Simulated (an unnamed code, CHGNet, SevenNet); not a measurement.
# Equilibrium lattice constant a of NaNbO3 (P4/mbm, No. 127, 10 atoms in the cell; start mp-4419; a measured phase of this formula has another space group) at several levels of theory

No measured value is used here.

| level (code) | value (Å) |
|---|---|
| CHGNet 0.3.0 | 5.577 |
| SevenNet-0 | 5.570 |
| SevenNet-l3i5 | 5.571 |
| LDA (unnamed code) | ? |
| PBE (unnamed code) | ? |
| PBEsol (unnamed code) | 5.477 |
| PBE-D3(BJ) (unnamed code) | 5.485 |
| r²SCAN (unnamed code) | 5.478 |
| r²SCAN+rVV10 (unnamed code) | ? |

What belongs in the gaps?


- LDA (unnamed code), value (Å): 5.407
- PBE (unnamed code), value (Å): 5.539
- r²SCAN+rVV10 (unnamed code), value (Å): 5.457

At every level the cell keeps the start's P4/mbm symmetry, so it can be a saddle point above a distorted one. Cutoffs differ between the levels. The unnamed code's density-functional and Hartree–Fock values are scalar-relativistic unless marked +SOC, with PAW data made under PBE.

Machine-learned potentials (CHGNet 0.3.0, SevenNet-0, SevenNet-l3i5) are trained on DFT data: a solid inside that data is no test of them.

A start named mp-… is a Materials Project structure, which need not be a measured phase.
